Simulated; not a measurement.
Consider this model of liquid or glassy (it is in mid-quench) Ge66O120. The frame is taken from the quench, at a set temperature of 1667 K (mean kinetic temperature of the ramp that ends there 1926 K), run with the CHGNet potential and a short-range wall. O atoms were pushed apart under 1.9 Å during the dynamics, to hinder bonds among them. The volume is set by the preparation, not predicted. It is a model cell: composition and starting density were chosen by hand, and all elements were melted together. Formal charges leave 24 electrons over. The stretch lasted under a few ps.

```xyz
186
Lattice="14.5262 0.0000 0.0000 0.0000 14.5262 0.0000 0.0000 0.0000 14.5262" Properties=species:S:1:pos:R:3 pbc="T T T"
Ge     3.7415     3.6713     2.3857
Ge    13.4837    11.3456    13.8064
Ge     5.9153     4.0895    10.4800
Ge     5.9009     4.1167     0.4382
Ge     3.1075     9.1781     7.0186
Ge    14.1087    11.3127     9.8943
Ge     4.1447     5.2232    12.9793
Ge    11.4734    13.0834    12.3208
Ge     8.7702     8.7796     9.9506
Ge     8.2390     3.7880    12.7086
Ge     1.7192    13.9464    13.5114
Ge     0.9623     2.0557     9.7248
Ge     4.6206    12.2478     5.2467
Ge    13.5643     3.0623     3.8037
Ge     5.7540     4.9054     4.2501
Ge     5.3136     4.7639     7.5540
Ge    10.5905     1.4805     7.1228
Ge    14.4483     4.1888     6.9018
Ge    11.4668     7.3799    11.2080
Ge    14.2220     5.7516    10.7050
Ge     4.7606     9.6616     3.4700
Ge     8.9774     3.4840     4.9937
Ge    11.0611    10.1134    11.9955
Ge    13.4649    11.6043     6.9128
Ge     0.6988     8.7337    11.2344
Ge     0.6397    11.5242     1.6595
Ge     3.1855     8.0036    12.7554
Ge     7.1034     7.3636     3.8425
Ge    11.1409     4.4199     2.1159
Ge    13.4373     5.6690     0.2138
Ge    10.5758    13.1896     5.9899
Ge     4.3650     0.3302    12.9653
Ge     3.6692     2.1011     6.5330
Ge     2.4422     5.2792     6.5851
Ge     4.6625    12.4203     8.5961
Ge     9.5450     7.4885     1.4912
Ge     9.0265    14.0335     1.5012
Ge    14.0831     3.0086    13.1369
Ge     6.1527     9.4841     8.0824
Ge     0.3409     3.8267     1.8025
Ge     8.1559    10.5929    12.5803
Ge     4.6006     0.1631     4.3994
Ge     5.8278     1.1880     1.3922
Ge     2.0466     7.8185     4.9208
Ge     4.3246    11.1325    12.1867
Ge     5.7957     8.9322    13.6005
Ge    11.8790     8.9095     5.9107
Ge     2.1899    14.0706     8.5918
Ge     1.7629    10.8631    13.6523
Ge     8.8605     0.4648    12.3709
Ge    10.6327     4.5101     7.7853
Ge    10.1447    10.6132     0.9041
Ge     4.1750     8.5276     1.4398
Ge     9.1655    10.1348     6.9732
Ge    14.2661     0.3461     2.3531
Ge     3.7587     2.6433    11.0489
Ge     9.9769     6.4576     5.3145
Ge    12.2637     0.2664     4.6537
Ge     6.6170    13.4966    10.8781
Ge     6.7424    12.4634     0.1198
Ge    13.3330     1.0346    11.5580
Ge     1.9448    11.6069     6.3116
Ge    14.3857     9.9927     4.1204
Ge    10.2766     6.3398    13.6798
Ge    11.1853     2.7917    10.0709
Ge     8.0205     3.2171     2.3049
O     12.4725     5.6735    10.7356
O     13.9754     3.6810     5.3512
O     12.7146     4.4202     2.9813
O      5.0973    13.4032    12.1372
O      4.0475     3.3181    12.8599
O      1.6910     8.0430     6.6454
O      9.2219     2.3774    12.3436
O      7.4531    13.1896     1.6436
O      4.8731     5.0245     1.6533
O     12.0537     2.0866     3.6707
O      5.4452     2.3630    10.3886
O      5.6941     0.7437    14.3040
O      5.1699    10.7406     9.2300
O      7.5139     4.1168    11.0940
O     12.4870     4.9560     7.0653
O      6.4168     8.9148     3.5267
O      2.7013     6.4740    13.0506
O      0.3866     9.8000     9.9828
O      9.2144     7.4030    14.4760
O      6.6242     4.4651     8.6956
O      0.6767     9.7437    12.6856
O      8.4555    14.1772    13.9986
O      4.0469    10.2031     2.1510
O     11.4843     4.7139     0.3165
O      6.1377     4.5313     6.0898
O      7.3182    12.0681    11.9169
O      9.7253     9.8652     8.5717
O      3.8952     3.9146     4.1184
O      9.7598     5.0291     4.3726
O      0.3970     5.4858     1.6981
O      0.1058     7.2596    11.3993
O     11.0011    11.7797    11.3172
O      0.6113     1.7780    12.1142
O      5.0565     2.6033     1.2216
O      9.4000     5.0730    12.9009
O      0.8783     8.4823     3.7480
O      3.5353     8.1787     3.9903
O      0.0215    11.7004     8.2608
O     10.0041     9.9745    13.3473
O      4.8202     7.7687    12.3454
O      6.2484    13.0364     9.2695
O     10.6862     6.3775     2.2327
O      5.8783    13.6788     4.7484
O      0.8041    13.2858     2.1072
O      7.3450    10.2868     6.9467
O      4.8854     2.7554     7.7094
O     12.5155     2.0332    13.1296
O     10.7906    13.8340     4.3966
O      5.8320     8.4661     0.7666
O      4.6214     5.0750    11.3017
O      9.0739    10.1365    10.9938
O     10.9013     9.0011     1.7569
O      9.3572     5.6608     7.0076
O      7.1813     9.0102    12.4449
O     10.1503     9.4349     5.5737
O      2.3002     3.8295     1.4136
O      3.4160    13.3233     4.6355
O      4.9850     1.4242     5.3231
O      8.2456     7.2949     5.2826
O      9.5014    14.5208     6.8193
O     12.2745    12.7188     6.2023
O     12.2601     0.8862     6.3856
O      3.5600    13.1384     9.6504
O      7.8207     4.3513     0.9583
O      0.7809     2.6120     3.2866
O     14.3407     4.8673    13.2051
O     13.6743     2.2180    10.2085
O      0.7008     0.2111     9.2477
O     12.0271    12.4685    14.0432
O      2.5937     3.4686     6.2189
O     10.2501     4.2388     9.4389
O      9.6309    11.8675     6.7142
O     10.3676     1.5021     8.9657
O      9.8850     3.0116     2.5202
O     12.9837    13.9608    11.3325
O     10.5227     0.0566    12.3360
O      5.5511     6.5738     3.9975
O      3.4628     0.9952    11.5416
O      2.9075    12.2473    13.0973
O      6.8286     3.0227    13.6914
O      7.9553     7.2245     2.3288
O      7.8017    11.0343    14.5165
O      7.3813     1.6269     1.9546
O      9.5937     7.4698    10.5993
O      2.5276    10.7851     8.0286
O     13.9462     2.8545     0.4467
O      2.7703     1.0913     8.1531
O     11.5902     7.2193    12.9360
O     10.5762     3.1673     6.5109
O      2.2379    11.3296     0.7002
O      4.9709    10.4959    13.6147
O      0.4840     2.7893     7.9008
O      5.6593     5.5183    14.0335
O      0.3661    12.2588    13.4741
O      3.0438     0.6002    14.1271
O      2.7585    10.2242     5.3353
O      1.0068    11.2737     3.4003
O     13.9729     0.0455     4.1257
O      1.0218     5.4555     7.6325
O      0.1828    11.0963     5.6749
O      2.8148     9.3269    13.8686
O      7.0213     8.6775     9.4241
O     12.5280    10.0410    13.3516
O      4.9260     8.7959     7.0096
O     14.0577    10.6120     0.6932
O      3.9139     5.9614     7.8073
O      4.5798     0.4200     2.5065
O     12.3756    10.1152     7.1978
O      2.4596     8.4648    11.0832
O      4.7485    12.2683     6.9174
O      5.4520    10.9351     4.4419
O     11.6354     7.1513     5.8354
O      6.8627     3.6409     3.5972
O      0.8997     4.8432     9.9853
O      1.6032    13.2312     6.8960
O      7.3737     0.3629    11.4531
O      1.9565     5.8538     5.0515
O     12.8866     9.4264     4.4660
O     11.7547     8.9608    10.9077
O      2.4993     3.2881    10.0045
```

Calculation: PBE, scalar-relativistic without spin-orbit coupling (plane waves to 420 eV, PAW). Sampling: the zone centre alone; Fermi-Dirac width 0.1 eV; no spin polarisation.

### Question
What static pressure (without the ions' kinetic part) does the frame have on this sampling and cutoff?

### Answer
14.5 kbar

### Question
Which atoms bear the largest forces, and how large is the r.m.s. force component?

### Answer
Ge36 (10.58 eV/Å along [0.21, 0.20, 0.96]), Ge21 (8.74 eV/Å along [0.33, -0.25, 0.91]), O100 (7.59 eV/Å along [-0.48, 0.87, 0.05]), Ge42 (7.32 eV/Å along [-0.14, -0.38, -0.91]), O85 (6.92 eV/Å along [-0.36, 0.04, -0.93]), O83 (6.79 eV/Å along [-0.05, -0.97, 0.25]), O124 (6.71 eV/Å along [-0.23, 0.78, 0.58]), Ge43 (6.56 eV/Å along [-0.17, -0.94, 0.28]). The r.m.s. component is 1.91 eV/Å.
